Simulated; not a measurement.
Step 3 of the relaxation of N interstitial in fcc Cu, charge 0: positions (Å) and forces (eV/Å). Method: PBE, PAW (plane waves to 420 eV). 6×6×6 shifted k-points, no spin polarisation. The relaxation began from host sites. No random moves were made, so the site's symmetry is held. Other starts of this defect can end lower.

```
33
Lattice="7.2568 0.0000 0.0000 0.0000 7.2568 0.0000 0.0000 0.0000 7.2568" Properties=species:S:1:pos:R:3:forces:R:3 pbc="T T T"
Cu    -0.0247    -0.0247    -0.0247    0.0116    0.0116    0.0116
Cu    -0.1030     1.8142     1.8142   -0.2412    0.0000    0.0000
Cu     1.8142    -0.1030     1.8142    0.0000   -0.2412    0.0000
Cu     1.8142     1.8142    -0.1030    0.0000    0.0000   -0.2412
Cu    -0.0247    -0.0247     3.6531    0.0116    0.0116   -0.0116
Cu    -0.0157     1.8142     5.4426   -0.0270    0.0000    0.0000
Cu     1.8142    -0.0157     5.4426    0.0000   -0.0270    0.0000
Cu     1.8142     1.8142     3.7314    0.0000    0.0000    0.2412
Cu    -0.0247     3.6531    -0.0247    0.0116   -0.0116    0.0116
Cu    -0.0157     5.4426     1.8142   -0.0270    0.0000    0.0000
Cu     1.8142     3.7314     1.8142    0.0000    0.2412    0.0000
Cu     1.8142     5.4426    -0.0157    0.0000    0.0000   -0.0270
Cu    -0.0247     3.6531     3.6531    0.0116   -0.0116   -0.0116
Cu    -0.0011     5.4426     5.4426   -0.0036    0.0000    0.0000
Cu     1.8142     3.6441     5.4426    0.0000    0.0270    0.0000
Cu     1.8142     5.4426     3.6441    0.0000    0.0000    0.0270
Cu     3.6531    -0.0247    -0.0247   -0.0116    0.0116    0.0116
Cu     3.7314     1.8142     1.8142    0.2412    0.0000    0.0000
Cu     5.4426    -0.0157     1.8142    0.0000   -0.0270    0.0000
Cu     5.4426     1.8142    -0.0157    0.0000    0.0000   -0.0270
Cu     3.6531    -0.0247     3.6531   -0.0116    0.0116   -0.0116
Cu     3.6441     1.8142     5.4426    0.0270    0.0000    0.0000
Cu     5.4426    -0.0011     5.4426    0.0000   -0.0036    0.0000
Cu     5.4426     1.8142     3.6441    0.0000    0.0000    0.0270
Cu     3.6531     3.6531    -0.0247   -0.0116   -0.0116    0.0116
Cu     3.6441     5.4426     1.8142    0.0270    0.0000    0.0000
Cu     5.4426     3.6441     1.8142    0.0000    0.0270    0.0000
Cu     5.4426     5.4426    -0.0011    0.0000    0.0000   -0.0036
Cu     3.6531     3.6531     3.6531   -0.0116   -0.0116   -0.0116
Cu     3.6294     5.4426     5.4426    0.0036    0.0000    0.0000
Cu     5.4426     3.6294     5.4426    0.0000    0.0036    0.0000
Cu     5.4426     5.4426     3.6294    0.0000    0.0000    0.0036
N      1.8142     1.8142     1.8142    0.0000    0.0000    0.0000
```

The cell's energy here lies 0.013 eV above the relaxed end, reached after 5 steps.
